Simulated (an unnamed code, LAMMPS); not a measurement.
Crystalline C, 1000 atoms, one frame of classical dynamics at 900 K, cell scaled from the potential's lattice parameter to the PBE one and held. Cell 17.86 × 17.86 × 17.86 Å, C1000, 1000 atoms. Prepared with Erhart-Albe potential (SiC_Erhart-Albe.tersoff) (LAMMPS): 30 ps at 900 K at fixed volume, last frame. The 60 atoms nearest one atom, with forces from PBE, support functions at accuracy medium on the grid of 420 eV run with the unnamed code on the whole cell:

| x (Å) | y | z | Fx (eV/Å) | Fy | Fz |
|---|---|---|---|---|---|
| 0.000 | 0.000 | 0.000 | -1.26 | 2.15 | 0.07 |
| 0.821 | -0.848 | -0.922 | 1.37 | -0.91 | 0.58 |
| -0.954 | -0.759 | 0.920 | 0.83 | -2.17 | -0.85 |
| 0.871 | 0.903 | 0.885 | -0.10 | 2.48 | 0.02 |
| -0.901 | 0.885 | -0.932 | 0.11 | 2.68 | 1.56 |
| -1.803 | -1.663 | 0.031 | -1.59 | -0.61 | -0.76 |
| -0.066 | -1.742 | 1.731 | 0.86 | 1.86 | 2.94 |
| -0.124 | -1.738 | -1.772 | 2.10 | 0.67 | -0.20 |
| 1.737 | 0.056 | -1.796 | -0.02 | -0.04 | 0.02 |
| 1.804 | -1.739 | -0.045 | -3.41 | -0.23 | 0.98 |
| 1.751 | 0.087 | 1.813 | -0.77 | -2.77 | -0.65 |
| -1.837 | 0.055 | -1.748 | 0.24 | 2.29 | -1.70 |
| -1.861 | 0.150 | 1.753 | 0.16 | -0.68 | 0.97 |
| 1.761 | 1.866 | -0.044 | -0.97 | -1.73 | 0.00 |
| -0.022 | 1.880 | 1.768 | -1.90 | -0.48 | -0.67 |
| 0.017 | 1.830 | -1.832 | -2.30 | -0.57 | 1.37 |
| -1.849 | 1.845 | -0.035 | 1.06 | 0.46 | -0.24 |
| 2.579 | -0.893 | 0.890 | 2.72 | 1.59 | 0.62 |
| -0.992 | -0.798 | -2.598 | 2.28 | -1.61 | -3.39 |
| -0.982 | -2.581 | -0.874 | 0.55 | -0.45 | 0.79 |
| 0.884 | -2.625 | 0.880 | -2.03 | -0.41 | -0.40 |
| 2.625 | 0.907 | -0.936 | 0.64 | 1.44 | 1.71 |
| -2.688 | -0.742 | -0.926 | -2.84 | -3.16 | 3.33 |
| 0.815 | -0.835 | 2.716 | 0.46 | 0.23 | -1.85 |
| 0.911 | 0.987 | -2.661 | -2.23 | -2.14 | -0.76 |
| 0.820 | 2.722 | -0.948 | 0.99 | 1.18 | 2.00 |
| -1.014 | 1.064 | 2.642 | 2.23 | -1.64 | -0.41 |
| -0.998 | 2.720 | 0.883 | 1.44 | 0.62 | -0.95 |
| -2.747 | 1.005 | 0.803 | -0.74 | -0.04 | 3.17 |
| 3.498 | 0.014 | 0.023 | 0.25 | 0.75 | -2.03 |
| -0.072 | 0.119 | 3.515 | -1.52 | -0.68 | 0.32 |
| -0.139 | -3.555 | 0.009 | 2.41 | 2.00 | 0.70 |
| 0.042 | 0.047 | -3.566 | -2.59 | 0.01 | 1.03 |
| -0.123 | 3.622 | -0.062 | 1.73 | -0.56 | 1.42 |
| -3.623 | 0.131 | 0.026 | -1.32 | -2.47 | -1.96 |
| 2.605 | -0.815 | -2.673 | 1.01 | -0.75 | -0.47 |
| 0.810 | -2.597 | -2.698 | 1.10 | -0.02 | 0.43 |
| 2.674 | -2.606 | -0.884 | -0.20 | 0.33 | -0.05 |
| -0.920 | -2.569 | 2.745 | -1.77 | -0.72 | -1.81 |
| -2.679 | -2.643 | 0.909 | -0.81 | 3.89 | 1.80 |
| 2.640 | 0.926 | 2.682 | -1.07 | 1.42 | -0.60 |
| 2.686 | 2.725 | 0.783 | -2.14 | -0.05 | 2.92 |
| -2.713 | -0.780 | 2.704 | -2.12 | -0.29 | -0.74 |
| -0.909 | 2.689 | -2.690 | -0.99 | 0.83 | -0.24 |
| -2.757 | 1.009 | -2.592 | 1.22 | -1.46 | -2.33 |
| 0.829 | 2.768 | 2.657 | 0.70 | -0.30 | 0.23 |
| -2.710 | 2.793 | -0.906 | -1.60 | -0.55 | 0.54 |
| 1.748 | -3.467 | -1.786 | -1.19 | -0.50 | 0.35 |
| -1.891 | -3.452 | -1.739 | 1.90 | 0.19 | 0.25 |
| 3.536 | -1.712 | -1.770 | -0.55 | 0.80 | -1.47 |
| 1.667 | 1.886 | -3.499 | 3.42 | 1.00 | -2.25 |
| 1.737 | -3.525 | 1.790 | -0.14 | 0.68 | 0.56 |
| 1.723 | -1.704 | -3.575 | 1.20 | -1.66 | 0.59 |
| -1.850 | -3.437 | 1.852 | 0.42 | -3.00 | 0.07 |
| 3.537 | -1.738 | 1.806 | -1.14 | 0.14 | 1.35 |
| 3.552 | 1.793 | 1.734 | -1.77 | 1.45 | 0.15 |
| -1.803 | -1.735 | -3.559 | -0.93 | 0.92 | 1.21 |
| 1.706 | 1.854 | 3.549 | 0.73 | 0.15 | -0.43 |
| -3.584 | -1.702 | 1.811 | -1.74 | 0.04 | -0.12 |
| -1.795 | 1.786 | -3.567 | -1.28 | 1.02 | 0.19 |
